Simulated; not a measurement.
# Computed paths: Al-vacancy pair in bcc Mo, neutral cell

Defect: Al-vacancy pair (Al on one host Mo site, one Mo site vacant) in bcc Mo, neutral cell. Method: PBE, PAW (plane waves to 420 eV).

Cell of 36 host sites held at the relaxed PBE lattice; a 2×2×3 k-point mesh shifted by half a step; Fermi-Dirac width 0.10 eV, spin-restricted; finite-size errors left in. The cell holds one Al atom and is only two conventional cells (6.32 Å) thick along its short axis. In the second route, the two Al neighbours at the start are this atom and its periodic image, and the vacancy ends up between the two, so that route's barriers and end site belong to this crowded arrangement rather than to an isolated pair. No zero-point or tunnelling terms. Forms of the defect that were not tried may lie lower.

Barriers: single points on a 3×3×5 k-point mesh shifted by half a step at the bands' geometries.

```tsv
Route	Start site over the lowest site run (eV)	Hop (Å)	Forward barrier (eV)	Backward barrier (eV)	Neighbours at the start	Neighbours at the saddle	Saddle order	Forward, on the band's own sampling (eV)
direct exchange of Al with the vacancy (Al-vacancy distance between ideal sites 2.74 Å throughout)	0.00	2.46	0.59	0.59	2 Mo at 2.74, Mo at 2.75, 2 Mo at 2.79, Mo at 2.80, Mo at 2.89, 2 Mo at 3.04, Mo at 3.07, 2 Mo at 3.21, Mo at 3.25 Å	4 Mo at 2.68, 2 Mo at 2.69, 4 Mo at 3.40, 2 Mo at 3.41 Å	not checked, on a symmetry element	0.60
a nearby Mo atom hops onto the vacant site (Al-vacancy distance between ideal sites 2.74 → 3.16 Å)	0.00	2.71	1.38	0.99	Al at 3.07, Al at 3.25; Mo at 2.73, 5 Mo at 2.74, Mo at 2.75, 2 Mo at 3.14, 2 Mo at 3.18 Å	Al at 2.71; 3 Mo at 2.66, 2 Mo at 2.73, 2 Mo at 3.24, Mo at 3.26 Å	not checked, on a symmetry element	1.41
```

Paths come from nudged elastic bands with a climbing image. Of the routes that converged and passed our checks, the lowest saddle point lies 0.59 eV above the lowest of the sites run (direct exchange of Al with the vacancy (Al-vacancy distance between ideal sites 2.74 Å throughout)); other sites, such as split forms, and other routes may lie lower. A band can be held on a symmetry element, so unchecked saddle points there may be too high.

The whole set of runs took very roughly 4 core-hours.
